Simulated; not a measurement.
Troubleshooting the program: a failed run on Y2H2C (P-3m1, 5 atoms in the cell). The aim is a self-consistent single point with DFT, PBEsol, plane waves, default PAW files made with PBE.

Input as run:

Input:
```yaml
# Y2H2C
crystal:
  lattice:
    - [3.65560000, 0.00000000, 0.00000000]
    - [-1.82780000, 3.16584200, 0.00000000]
    - [0.00000000, 0.00000000, 5.99730000]
  atoms:
    - { symbol: H, position: [0.33333300, 0.66666700, 0.60700000] }
    - { symbol: H, position: [0.66666700, 0.33333300, 0.39300000] }
    - { symbol: Y, position: [0.33333300, 0.66666700, 0.22650000] }
    - { symbol: Y, position: [0.66666700, 0.33333300, 0.77350000] }
    - { symbol: C, position: [0.00000000, 0.00000000, 0.00000000] }
kpoints:
  mp_grid:
    grid: [5, 5, 3]
hamiltonian:
  xc: PBE96
  pseudopotentials:
    kind: paw
scf:
  occupations:
    method: cold
    width: 0.05
output:
  forces: true
  eigenvalues: true
  stress: true
```

The program printed (abridged):

```
Error: YAML parse error: error: line 17 column 7: hamiltonian.xc: unknown variant `PBE96`, expected one of `lda`, `lda-pw`, `pw92`, `pbe`, `pbesol`, `rpbe`, `revpbe`, `blyp`, `pbe0`, `revpbe0`, `b3lyp`, `b3lyp5`, `hse06`, `wpbeh`, `hiss`, `lc_wpbe`, `cam_b3lyp`, `hf`, `r2scan`, `r2scanh`, `r2scan0`, `r2scan50`
  --> <input>:17:7
   |
15 |     grid: [5, 5, 3]
16 | hamiltonian:
17 |   xc: PBE96
   |       ^ hamiltonian.xc: unknown variant `PBE96`, expected one of `lda`, `lda-pw`, `pw92`, `pbe`, `pbesol`, `rpbe`, `revpbe`, `blyp`, `pbe0`, `revpbe0`, [...]
18 |   pseudopotentials:
19 |     kind: paw
   |
```

Problem. Read the log: what does the program object to, and what is the fix?

Solution. The fault is a value that the program does not know. The key takes a closed list of words, and names differ between codes. PBE96 is another name for PBE, which this program calls `pbe`, but the aim here is PBEsol, so the word to set is `pbesol`. Any other accepted word would run a different functional. The program stopped before any SCF iteration.

The input that runs as intended differs in this line:
```diff
-  xc: PBE96
+  xc: pbesol
```

With that input, the run converged in 7 iterations: free energy E − TS (on the zero of these files) -7871.0265 eV; Fermi level (on the code's own zero) 9.26 eV; pressure -2.65 GPa; largest force (vector length) 0.245 eV/Å (DFT, PBEsol, plane waves, default PAW files made with PBE).

On the sound input: the starting cell comes from a database of published, mostly measured structures (it also holds non-ambient and calculated ones), without a prior relaxation at this level. The program's pressure includes its estimate of the finite-basis (Pulay) stress. Without a gap this mesh is coarse (it stands for a supercell whose shortest vector is 18 Å).
